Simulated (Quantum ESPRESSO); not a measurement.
Input and output of a self-consistent single point for SiO₂ (Pmma, 36 atoms in the cell) (Quantum ESPRESSO).

Computed with LDA (PZ), GBRV 1.5 ultrasoft (LDA) pseudopotentials (plane waves; Quantum ESPRESSO 7.5).

Input:

```fortran
&control
 calculation = 'scf'
 prefix = 'sio2'
 outdir = './tmp/'
 pseudo_dir = './'
 tprnfor = .true.
 tstress = .true.
/
&system
 ibrav = 8
 A = 9.5510430000
 B = 7.3694800000
 C = 9.2213960000
 nat = 36
 ntyp = 2
 ecutwfc = 24
 ecutrho = 120
 occupations = 'fixed'
 nbnd = 100
/
&electrons
 conv_thr = 1.0e-11
 mixing_beta = 0.4
/
ATOMIC_SPECIES
Si    28.0850  si_lda_v1.uspp.F.UPF
O     15.9990  o_lda_v1.2.uspp.F.UPF
ATOMIC_POSITIONS alat
Si    0.0907300000    0.1579288426    0.3538022564
Si    0.9092700000    0.6136601870    0.6116835026
Si    0.4092700000    0.6136601870    0.3538022564
Si    0.5907300000    0.1579288426    0.6116835026
Si    0.5907300000    0.6136601870    0.6116835026
Si    0.4092700000    0.1579288426    0.3538022564
Si    0.9092700000    0.1579288426    0.6116835026
Si    0.0907300000    0.6136601870    0.3538022564
Si    0.0895400000    0.3857945148    0.1362396955
Si    0.9104600000    0.3857945148    0.8292460635
Si    0.4104600000    0.3857945148    0.1362396955
Si    0.5895400000    0.3857945148    0.8292460635
O     0.0528500000    0.2504500831    0.2233747852
O     0.9471500000    0.5211389465    0.7421109738
O     0.4471500000    0.5211389465    0.2233747852
O     0.5528500000    0.2504500831    0.7421109738
O     0.5528500000    0.5211389465    0.7421109738
O     0.4471500000    0.2504500831    0.2233747852
O     0.9471500000    0.2504500831    0.7421109738
O     0.0528500000    0.5211389465    0.2233747852
O     0.2500000000    0.1774809086    0.3929237393
O     0.7500000000    0.5941081210    0.5725620196
O     0.2500000000    0.5941081210    0.3929237393
O     0.7500000000    0.1774809086    0.5725620196
O     0.0599000000    0.0000000000    0.3169013907
O     0.9401000000    0.0000000000    0.6485843683
O     0.4401000000    0.0000000000    0.3169013907
O     0.5599000000    0.0000000000    0.6485843683
O     0.0000000000    0.2048646032    0.4827428795
O     0.0000000000    0.5667244263    0.4827428795
O     0.5000000000    0.5667244263    0.4827428795
O     0.5000000000    0.2048646032    0.4827428795
O     0.0000000000    0.3857945148    0.0000000000
O     0.5000000000    0.3857945148    0.0000000000
O     0.2500000000    0.3857945148    0.0978423268
O     0.7500000000    0.3857945148    0.8676434322
K_POINTS automatic
2 2 2  0 0 0
```

Output (repeated stretches shortened):

```
     Self-consistent Calculation

     iteration #  1     ecut=    24.00 Ry     beta= 0.40

     negative rho (up, down):  5.084E-06 0.000E+00

     total energy              =    -890.99728094 Ry
     estimated scf accuracy    <       8.62110400 Ry

     iteration #  2     ecut=    24.00 Ry     beta= 0.40

     negative rho (up, down):  2.085E-05 0.000E+00

     total energy              =    -892.65757690 Ry
     estimated scf accuracy    <       0.31596339 Ry

     iteration #  3     ecut=    24.00 Ry     beta= 0.40

     negative rho (up, down):  4.865E-04 0.000E+00

     total energy              =    -892.62629353 Ry
     estimated scf accuracy    <       0.11480064 Ry

   [... 9 blocks of this kind left out ...]

     iteration # 13     ecut=    24.00 Ry     beta= 0.40

     negative rho (up, down):  4.723E-04 0.000E+00

     total energy              =    -892.63906960 Ry
     estimated scf accuracy    <          1.3E-11 Ry

     iteration # 14     ecut=    24.00 Ry     beta= 0.40

     negative rho (up, down):  4.732E-04 0.000E+00
     End of self-consistent calculation

     highest occupied, lowest unoccupied level (ev):    -0.8720    4.9311

!    total energy              =    -892.63906960 Ry
     estimated scf accuracy    <          1.5E-13 Ry

     convergence has been achieved in  14 iterations

     negative rho (up, down):  4.732E-04 0.000E+00

     Forces acting on atoms (cartesian axes, Ry/au):

     atom    1 type  1   force =    -0.00042414   -0.00037061   -0.00048897
     atom    2 type  1   force =     0.00042414    0.00037061    0.00048897
     atom    3 type  1   force =     0.00042414    0.00037061   -0.00048897
     atom    4 type  1   force =    -0.00042414   -0.00037061    0.00048897
     atom    5 type  1   force =    -0.00042414    0.00037061    0.00048897
   [... 27 lines left out ...]
   [... lines left out ...]
     Total force =     0.125089     Total SCF correction =     0.000001
   [... lines left out ...]

     negative rho (up, down):  4.732E-04 0.000E+00
          total   stress  (Ry/bohr**3)                   (kbar)     P=     -191.84
  -0.00131392   0.00000000   0.00000000         -193.28        0.00        0.00
   0.00000000  -0.00130877   0.00000000            0.00     -192.53        0.00
   0.00000000   0.00000000  -0.00128966            0.00        0.00     -189.72

   JOB DONE.
```

The run converged in 14 iterations. For comparison: a first run was changed to give this one (lattice scaled by 0.97; ecutwfc: 40 Ry → 24 Ry; ecutrho: 200 Ry → 120 Ry), and from it to this one the free energy rises by 683 meV/atom, the pressure goes from -3.43 to -19.18 GPa, the largest force goes from 0.227 to 0.721 eV/Å and the gap on the mesh goes from 5.583 to 5.803 eV. Compression alone would raise the pressure; it falls here because 24 Ry is too low a cutoff for these pseudopotentials (Pulay stress). The energy and forces of this run are likewise not converged with the basis, so the differences don't show the effect of compression.

The starting cell comes from a database of computed structures (which also holds hypothetical and non-ambient phases and stackings), without a prior relaxation at this level. Its lattice was rescaled by a random factor within 2.5 % of one. For this run, on top of that: lattice scaled by 0.97.

Cost on one core of a shared machine: roughly 5 min.
